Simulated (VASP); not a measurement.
**InAs: energy against strain**

InAs (zinc blende, F-43m, 27.434 Å³/atom and stress up to 0.01 GPa in the relaxed cell, cube axes along x, y and z) under an equal strain ε along x and y, with z held. LDA in VASP (plane waves, PAW), 480 eV, 10×10×10 Γ-centred mesh, Methfessel-Paxton smearing 0.10 eV; ions are relaxed, or left where forces stay under 0.02 eV/Å, within the symmetry of each cell.

Here s stands for strain and y for E less E0.

```
strain (%)  E less E0 (meV/atom)
----------  --------------------
-1.50                       5.38
-1.00                       2.38
-0.50                       0.60
0.00                        0.00
0.50                        0.54
1.00                        2.17
1.50                        4.85
3.00                           ?
```

Taking a parabola for y over the 7 complete rows: Least squares gives y = 0.001 - 0.1479·s + 2.2729·s². Residuals (row less fit): 0.043, -0.042, -0.043, -0.001, 0.045, 0.044, -0.043; standard error 0.053 (degrees of freedom: 4). Twice the quadratic coefficient over the volume, 2 × 2.2729 meV × 10⁴ × 0.1602 / 27.434 Å³, is the elastic constants 2(C11 + C12) = 265 ± 3 GPa (± standard error of the fit, which holds the terms cut off).

**Question.** Estimate the missing y (s = 3.00); what did the run itself give?

**Answer.** y = 0.001 - 0.1479 × 3.0 + 2.2729 × 3.0² = 20.013 meV/atom. The calculation gives 18.80 meV/atom, 1.213 meV/atom below the prediction (6.5 % of the range of y in the table). The row lies outside the fitted rows, so this is an extrapolation. From the scatter of the fitted rows alone, a prediction at this place has a standard error of 0.203 meV/atom, so the miss is 6.0 times that.

A polynomial of degree 3 through the 12 other runs of the series gives 18.77 there, so most of the miss is curvature that the fit leaves out. This level leaves no gap over 0.05 eV at strain -1.50, -1.00, -0.50, 0.00, 0.50, 1.00 %. Rows are the converged runs of the series near zero and its far end; series whose fitted rows scatter by over a few per cent of the range, as at a crossing or softening among them, aren't shown in this form, nor equations of state whose B0' disagrees with the runs' pressures. Most that stay on the fit to the last digits aren't either.
